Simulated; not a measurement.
Step 3 of a relaxation of a melt-quenched model of amorphous Si$_{30}$N$_{42}$Mg$_{3}$. It is a model cell: composition and starting density were chosen by hand, and all elements were melted together.

```xyz
75
Lattice="9.3417 0.0869 0.2218 0.0869 9.7107 -0.0579 0.2218 -0.0579 9.2621" Properties=species:S:1:pos:R:3 pbc="T T T"
Si     6.9718     5.6348     1.0701
Si     0.5730     3.1038     4.8457
Si     2.6971     1.4262     3.0153
Si     5.8752     0.6710     0.3767
Si     3.2325     0.4950     5.6411
Si     2.0369     6.0875     1.5366
Si     6.1683     6.8566     3.0564
Si     2.8549     3.0877     0.7696
Si     1.3592     2.1506     7.5754
Si     5.4324     2.6632     8.3600
Si     8.3289     7.6722     6.4744
Si     5.7021     2.0555     5.5229
Si     8.2189     0.7098     2.2535
Si     7.9935     3.1645     6.8487
Si     4.3333     9.3729     8.1484
Si     4.5587     5.4005     0.3570
Si     0.0915     3.8306     2.0552
Si     8.2548     5.4132     4.8795
Si     5.6803     8.6589     5.4640
Si     3.2604     8.5881     3.2750
Si     8.6958     7.8443     0.6228
Si     6.6013     7.3651     8.1750
Si     8.0983     2.8936     0.4320
Si     8.2030     0.5542     5.2273
Si     2.3196     7.3043     8.6305
Si     3.0823     3.3335     5.2868
Si     5.3556     4.4955     3.8006
Si     1.3735     8.8241     6.2687
Si     5.1837     1.5679     2.8826
Si     1.4763     0.2892     0.6316
N      9.3045     4.3705     3.9263
N      3.9906     0.5286     3.8128
N      0.8384     6.8941     0.5160
N      6.3607     0.5934     2.0548
N      6.4507     0.4776     5.3700
N      3.2170     6.3810     0.2713
N      8.2356     4.5275     1.0764
N      9.0606     2.6944     8.1675
N      1.7274     4.3170     1.5106
N      7.4399     7.1609     1.7886
N      8.3175     4.7479     6.4402
N      9.0164     9.2332     6.3719
N      4.3454     9.0678     6.4621
N      9.0749     6.8889     5.1360
N      8.6221     2.1888     5.5608
N      6.2415     5.8185     8.8821
N      6.5968     7.5655     6.4406
N      2.4276     7.0136     2.9411
N      8.8707     2.2893     1.8820
N      1.6735     3.5702     6.3587
N      2.0193     1.8918     9.2226
N      2.0591     0.0389     2.2506
N      1.8331     7.1918     6.9744
N      5.3795     5.3861     2.0464
N      6.7712     2.2356     9.3931
N      8.3295     7.3837     8.2854
N      5.8147     8.7093     8.9125
N      8.7325     9.7582     3.6469
N      3.9200     4.7161     4.7253
N      2.3411     8.8177     4.8055
N      1.9786     2.4471     4.1417
N      4.2892     3.8163     9.0163
N      2.8140     8.9209     8.8711
N      6.2872     2.9196     6.8839
N      5.8373     2.8086     3.9152
N      4.6758     1.1927     8.7691
N      4.0271     2.0564     5.9335
N      9.1199     9.5294     0.8741
N      6.6966     5.5854     4.1217
N      3.7931     2.3213     2.0312
N      5.0350     7.8503     3.9196
N      1.8519     0.7215     6.7307
Mg     2.9918     6.5831     4.9990
Mg     0.6626     5.4074     7.0234
Mg     0.6388     8.1049     3.5405
```

All values below come from PBE, scalar-relativistic without spin-orbit coupling (plane waves to 420 eV, PAW). Sampling: the zone centre alone; Fermi-Dirac width 0.02 eV; no spin polarisation.

Problem. Give the forces on the atoms.

Solution. 
| atom | Fx | Fy | Fz |
|---|---|---|---|
| Si1 | 0.28 | -0.08 | -0.11 |
| Si2 | -0.16 | 0.23 | 0.06 |
| Si3 | -0.09 | -0.07 | -0.03 |
| Si4 | -0.01 | 0.01 | -0.01 |
| Si5 | 0.10 | 0.21 | -0.10 |
| Si6 | -0.01 | 0.04 | 0.13 |
| Si7 | 0.04 | 0.00 | -0.04 |
| Si8 | 0.02 | 0.21 | 0.05 |
| Si9 | 0.03 | 0.13 | -0.01 |
| Si10 | -0.07 | 0.16 | -0.04 |
| Si11 | 0.14 | 0.17 | -0.13 |
| Si12 | -0.01 | -0.04 | 0.01 |
| Si13 | -0.16 | -0.13 | -0.08 |
| Si14 | -0.04 | -0.10 | 0.02 |
| Si15 | -0.07 | -0.08 | 0.09 |
| Si16 | -0.07 | -0.10 | -0.01 |
| Si17 | 0.08 | 0.16 | 0.03 |
| Si18 | -0.10 | 0.05 | 0.00 |
| Si19 | -0.13 | -0.04 | 0.01 |
| Si20 | -0.22 | 0.02 | 0.26 |
| Si21 | -0.02 | -0.08 | 0.07 |
| Si22 | -0.10 | 0.00 | 0.08 |
| Si23 | 0.05 | 0.01 | 0.09 |
| Si24 | -0.05 | 0.12 | 0.04 |
| Si25 | 0.03 | 0.00 | 0.04 |
| Si26 | 0.07 | 0.13 | 0.06 |
| Si27 | 0.01 | 0.10 | -0.11 |
| Si28 | 0.07 | 0.13 | 0.09 |
| Si29 | -0.14 | 0.08 | 0.00 |
| Si30 | 0.08 | -0.11 | -0.03 |
| N31 | 0.02 | -0.11 | -0.05 |
| N32 | 0.13 | 0.12 | 0.10 |
| N33 | -0.07 | -0.09 | 0.08 |
| N34 | 0.25 | -0.04 | 0.01 |
| N35 | 0.03 | 0.04 | 0.07 |
| N36 | 0.05 | 0.09 | -0.33 |
| N37 | -0.19 | 0.03 | 0.08 |
| N38 | 0.07 | -0.12 | -0.04 |
| N39 | 0.07 | -0.12 | -0.07 |
| N40 | -0.13 | 0.08 | 0.02 |
| N41 | 0.16 | -0.12 | -0.07 |
| N42 | 0.09 | -0.19 | -0.10 |
| N43 | -0.03 | 0.03 | -0.02 |
| N44 | -0.12 | -0.04 | 0.16 |
| N45 | 0.05 | -0.09 | -0.08 |
| N46 | 0.02 | 0.02 | -0.02 |
| N47 | 0.01 | -0.02 | -0.02 |
| N48 | 0.02 | 0.02 | 0.02 |
| N49 | -0.10 | 0.06 | -0.03 |
| N50 | 0.03 | -0.12 | 0.11 |
| N51 | -0.05 | 0.01 | -0.02 |
| N52 | 0.05 | 0.09 | -0.09 |
| N53 | 0.08 | 0.01 | 0.00 |
| N54 | -0.05 | -0.06 | 0.17 |
| N55 | -0.13 | 0.10 | 0.12 |
| N56 | 0.05 | -0.08 | -0.02 |
| N57 | -0.10 | 0.00 | 0.00 |
| N58 | 0.06 | -0.10 | -0.03 |
| N59 | -0.12 | -0.05 | 0.04 |
| N60 | 0.03 | -0.13 | -0.35 |
| N61 | 0.00 | -0.08 | -0.10 |
| N62 | 0.04 | -0.10 | 0.11 |
| N63 | -0.08 | 0.05 | -0.05 |
| N64 | -0.01 | 0.02 | 0.03 |
| N65 | 0.04 | -0.07 | 0.00 |
| N66 | 0.27 | -0.11 | -0.11 |
| N67 | 0.06 | 0.03 | 0.02 |
| N68 | 0.07 | 0.07 | -0.02 |
| N69 | 0.12 | -0.03 | 0.01 |
| N70 | -0.03 | 0.02 | 0.02 |
| N71 | -0.01 | 0.03 | 0.05 |
| N72 | -0.15 | -0.09 | -0.08 |
| Mg73 | 0.10 | -0.17 | -0.01 |
| Mg74 | -0.04 | 0.07 | 0.01 |
| Mg75 | -0.11 | -0.03 | 0.02 |
(forces in eV/Å)
